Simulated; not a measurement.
CO on the 1x1 (111) surface of fcc Ag, one in a 1x1 cell, energies for each (7.5 Å²). Energies are against CO(g), without zero-point or thermal terms; each row is named by its start.

Method: PBE (plane waves to 420 eV, PAW).

Set-up: 6 atoms, 7.1 Å thick at the start under the adsorbate (thin: gaps and levels are the slab's own); mesh 12x12x1; 0.1 eV smearing; dipole correction on; 2 atoms held, the rest relaxed; each run with such symmetry as its start has; no spin, no spin-orbit, no U, no dispersion correction.

A negative adsorption energy means that the adsorbate is more stable on the surface than in its reference. Heights count from the host atoms within 0.3 Å of the top one.

| starting site | E_ads (eV) | height (Å) | nearest host atom (Å) | bonded to | Δ work function (eV) | lateral drift (Å) |
|---|---|---|---|---|---|---|
| top Ag | [?] | 2.16 | Ag 2.16 | Ag | 0.59 | 0.0 |
| hollow Ag-Ag-Ag over Ag at depth 2.4 Å | 0.41 | 2.17 | Ag 2.75 | 3 Ag, at the edge of bonding distance | 0.75 | 0.0 |
| hollow Ag-Ag-Ag over Ag at depth 4.7 Å | 0.41 | 2.18 | Ag 2.76 | 3 Ag, at the edge of bonding distance | 0.74 | 0.0 |
| bridge Ag-Ag (span 2.9 Å) | 0.35 | 1.83 | Ag 2.34 | 2 Ag | 1.09 | 0.0 |

Question: Complete the blanks.

Answer: 
- top Ag, E_ads (eV): 0.06
